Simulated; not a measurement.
A structure of Y-slab on MoTe2 (a run towards one local minimum of the spacing) (MoTe2 trigonal-prismatic (1H); facing atoms over hollows or bridges; layers strained to one cell) off equilibrium:

```yaml
crystal:
  lattice:
    - [3.50361, 0.00000, 0.00000]
    - [-1.75181, 3.03422, 0.00000]
    - [0.00000, 0.00000, 32.95000]
  atoms:
    - { symbol: Te, position: [0.66667, 0.33333, 0.27314] }
    - { symbol: Mo, position: [0.33333, 0.66667, 0.32807] }
    - { symbol: Te, position: [0.66667, 0.33333, 0.38300] }
    - { symbol: Y, position: [0.33333, 0.66667, 0.47102] }
    - { symbol: Y, position: [0.66667, 0.33333, 0.55630] }
    - { symbol: Y, position: [0.33333, 0.66667, 0.64158] }
    - { symbol: Y, position: [0.66667, 0.33333, 0.72686] }
```

Calculation: PBE (plane waves to 420 eV, PAW). Scalar-relativistic, without spin–orbit coupling; the runs are not spin-polarised. Its k-point mesh 15×15×1, Fermi–Dirac width 0.05 eV. A dipole correction is on.

What forces act on the atoms (eV/Å, in the order given)?


| atom | Fx | Fy | Fz |
|---|---|---|---|
| Te1 | 0.000 | 0.000 | -0.289 |
| Mo2 | 0.000 | 0.000 | -0.178 |
| Te3 | 0.000 | 0.000 | 0.966 |
| Y4 | 0.000 | 0.000 | -0.599 |
| Y5 | 0.000 | 0.000 | -0.206 |
| Y6 | 0.000 | 0.000 | 0.200 |
| Y7 | 0.000 | 0.000 | 0.106 |
